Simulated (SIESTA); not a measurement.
Input and output of a self-consistent single point for TiSi2 (C2, 6 atoms in the cell) (SIESTA).

Method of the run: GGA PBE, numerical atomic orbitals TZDP, PseudoDojo PBE standard norm-conserving potentials (rewritten from UPF to PSML) (SIESTA).

The change in words: lattice scaled by 0.98; PAO.BasisSize: DZP → TZDP. Reference geometry:
```yaml
crystal:
  lattice:
    - [0.00000, 4.12987, 4.27569]
    - [2.39668, 0.00000, 4.27569]
    - [2.39668, 4.12987, 0.00000]
  atoms:
    - { symbol: Ti, position: [0.50585, 0.50585, 0.49415] }
    - { symbol: Ti, position: [0.75000, 0.75000, 0.75000] }
    - { symbol: Si, position: [0.83743, 0.16257, 0.83743] }
    - { symbol: Si, position: [0.16257, 0.83743, 0.16257] }
    - { symbol: Si, position: [0.41257, 0.08743, 0.41257] }
    - { symbol: Si, position: [0.08743, 0.41257, 0.08743] }
```

Reference input (self-consistent single point, DFT, GGA PBE, numerical atomic orbitals DZP, PseudoDojo PBE standard norm-conserving potentials (rewritten from UPF to PSML)): XC.functional = GGA; XC.authors = PBE; potentials = PseudoDojo PBE standard; PAO.BasisSize = DZP; PAO.EnergyShift = 0.005 Ry; MeshCutoff = 350 Ry; kgrid.MonkhorstPack = 3 3 3; OccupationFunction = MP; OccupationMPOrder = 0; ElectronicTemperature = 1160.45 K; MaxSCFIterations = 150; SCF.Mixer.Method = Broyden. This run's input differs from it in these lines:

```diff
@@ -10,7 +10,7 @@
 %endblock ChemicalSpeciesLabel
-LatticeConstant              5.944521 Ang
+LatticeConstant              5.825630 Ang
 %block LatticeVectors
-     0.000000000    0.694735202    0.719265522
-     0.403174453    0.000000000    0.719265522
-     0.403174453    0.694735202    0.000000000
+     0.000000000    0.694735333    0.719265556
+     0.403174421    0.000000000    0.719265556
+     0.403174421    0.694735333    0.000000000
 %endblock LatticeVectors
@@ -18,8 +18,8 @@
 %block AtomicCoordinatesAndAtomicSpecies
-     4.529066919    7.804319451    8.174367335  1
-     6.793600378   11.706479176   12.119821806  1
-     4.529066919   13.071142475    8.079881204  2
-     4.529066919    2.537496426    8.079881204  2
-     2.264533459    6.439656152    4.039940602  2
-     2.264533459    1.364663299    4.039940602  2
+     4.438484787    7.648233742    8.010879568  1
+     6.657727180   11.472350613   11.877424746  1
+     4.438484787   12.809720765    7.918283164  2
+     4.438484787    2.486746719    7.918283164  2
+     2.219242393    6.310863590    3.959141582  2
+     2.219242393    1.337370152    3.959141582  2
 %endblock AtomicCoordinatesAndAtomicSpecies
@@ -28,3 +28,3 @@
 XC.authors                   PBE
-PAO.BasisSize                DZP
+PAO.BasisSize                TZDP
 PAO.EnergyShift              0.005 Ry
```

The program printed (abridged):

```
reinit: Reading from file input.fdf

reinit: System Name: TiSi2
reinit: System Label: siesta

POLgen: Polarization orbital for state 3p
Split-norm parameter is too small, (degenerate 2nd zeta):   0.150000
stopping program

Stopping Program from Node:    0
Stopping Program from Node:    0
```

The program stopped before any SCF iteration, while it generated the basis: TZDP asks for a second polarization orbital on Si (from the 3p state), and at a split norm of 0.15 this second zeta came out degenerate. The DZP reference needs only one polarization orbital and ran to convergence.

The starting cell comes from a database of computed structures (which also holds hypothetical and non-ambient phases and stackings), without a prior relaxation at this level. Its lattice was rescaled by up to half a per cent. One atom was moved a little off its site on purpose. For this run, on top of that: lattice scaled by 0.98.
